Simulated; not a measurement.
Starting structure for a constructed model of the (110) surface of bcc W, p(2x2) surface alloy, Sb on one W site of the top plane (bottom of the slab: a bare face, its two planes held).

```xyz
24
Lattice="5.5154 0.0000 0.0000 -1.8385 5.1999 0.0000 0.0000 0.0000 27.5000" Properties=species:S:1:pos:R:3 pbc="T T T"
W      0.9192     1.3000     8.1382
W      0.0000     3.8999     8.1382
W      3.6769     1.3000     8.1382
W      2.7577     3.8999     8.1382
W      1.8385     2.6000    10.3898
W      2.7577     0.0000    10.3898
W     -0.9192     2.6000    10.3898
W      0.0000     0.0000    10.3898
W      2.7577     3.8999    12.6414
W      3.6769     1.3000    12.6414
W      0.0000     3.8999    12.6414
W      0.9192     1.3000    12.6414
W      0.0000     0.0000    14.8931
W     -0.9192     2.6000    14.8931
W      2.7577     0.0000    14.8931
W      1.8385     2.6000    14.8931
W      0.9192     1.3000    17.1447
W      0.0000     3.8999    17.1447
W      3.6769     1.3000    17.1447
W      2.7577     3.8999    17.1447
Sb     1.8385     2.6000    19.3618
W      2.7577     0.0000    19.3618
W     -0.9192     2.6000    19.3618
W      0.0000     0.0000    19.3618
```

Calculation: PBE (plane waves to 420 eV, PAW).

Set-up: 24 atoms, 11.2 Å thick at the start; mesh 7x7x1; 0.1 eV smearing; dipole correction on; 8 atoms held, the rest relaxed; symmetry of the start imposed; no spin, no spin-orbit, no U. Held atoms (counted from 1): 1, 2, 3, 4, 5, 6, 7, 8.

Which atoms move most when this structure relaxes, how far, and what energy is gained?

the energy falls by 0.88 eV. It is one candidate, not shown to be the stable structure of the face. Moves over a fifth of the largest (Å, atoms counted from 1):

| atom | Δx | Δy | Δz |
|---|---|---|---|
| Sb21 | 0.00 | 0.00 | 0.75 |

Path of the relaxation:

```csv
step,E − E_final (eV),largest force component (eV/Å)
1,0.876,3.040
2,0.343,1.291
3,0.262,1.049
4,0.028,0.278
5,0.008,0.139
6,0.002,0.126
7,0.000,0.040
8,0.000,0.005
```
